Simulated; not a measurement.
The reference is SrZrO$_{3}$ (space group P4mm, No. 99; a = 4.111 Å, c = 4.192 Å; a cell from a computed database, its experimental status unchecked).

Modification: a hydrostatic pressure of 0.3 GPa.

Levels (PAW): PBEsol (420 eV, no SOC); PBEsol+SOC (420 eV, with spin-orbit coupling).

The geometry is relaxed with PBEsol.

| Property | Result |
|---|---|
| PBEsol electron mass | 2.7 mₑ along c, 0.41 mₑ across (at Γ) |
| PBEsol lowest conduction level above the VBM at special points | Γ 3.36 eV; Z 3.73 eV; X 4.24 eV; M 5.81 eV |
| PBEsol gap character | indirect, R → Γ |

Problem. What does PBEsol+SOC give at this geometry for the electron mass, hole mass, lowest conduction level above the VBM at special points and gap character?

Solution. The electron mass changes from 2.7 mₑ along c, 0.41 mₑ across (at Γ) to 2.7 mₑ along c, 0.42 mₑ across (at Γ); the hole mass comes out as 0.68 mₑ along c, 1.2 mₑ across (at A); the lowest conduction level above the VBM at special points changes from Γ 3.36 eV; Z 3.73 eV; X 4.24 eV; M 5.81 eV to Γ 3.36 eV; Z 3.73 eV; X 4.23 eV; M 5.78 eV; the gap character changes from indirect, R → Γ to indirect, A → Γ.

Single points use the geometry relaxed with PBEsol. Differences between runs with and without spin-orbit coupling are approximate. Load acts through the strain it causes; cell and atoms are relaxed under it. Masses are band curvatures over ±0.01 Å⁻¹ around the edge. Stability against distortions was not tested.
